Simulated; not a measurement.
# PtS2, pressure series

Base system: PtS2 in the CdI2 type structure (space group P-3m1, No. 164; a = 3.552 Å, c = 5.128 Å; layered, stacked along the Cartesian z axis).

Cell and atoms are relaxed at each pressure.

Computed with r2SCAN+rVV10 (PAW; 500 eV plane waves; scalar-relativistic without spin-orbit coupling).

Computed cases, in order: pressure −1 GPa; 0 GPa (base); pressure 0.9 GPa; pressure 2.1 GPa; pressure 4.5 GPa; pressure 9 GPa; pressure 15 GPa; pressure 22.5 GPa; pressure 30 GPa.

Between which two neighbouring cases does the band gap open or close?

Between pressure 2.1 GPa (0.36 eV) and pressure 4.5 GPa (zero). The whole series: pressure −1 GPa: 1.07 eV; 0 GPa (base): 0.80 eV; pressure 0.9 GPa: 0.57 eV; pressure 2.1 GPa: 0.36 eV; pressure 4.5 GPa: zero; pressure 9 GPa: zero; pressure 15 GPa: zero; pressure 22.5 GPa: zero; pressure 30 GPa: zero.

A case with no gap was solved on a k-mesh chosen for an insulator, which is coarse for it. From pressure 15 GPa on, the axis ratio c/a lies over 15 % below the base's, so the cell there is far from its starting form. Spin-orbit coupling, missing from the scalar runs, can matter with Pt. Load acts through the strain it causes; cell and atoms are relaxed under it. Whether these cells are dynamically stable was not tested. No other phases were tried under pressure. All final runs are without spin polarisation. The zero gaps from 4.5 GPa on can be the functional's error rather than a property of the material.
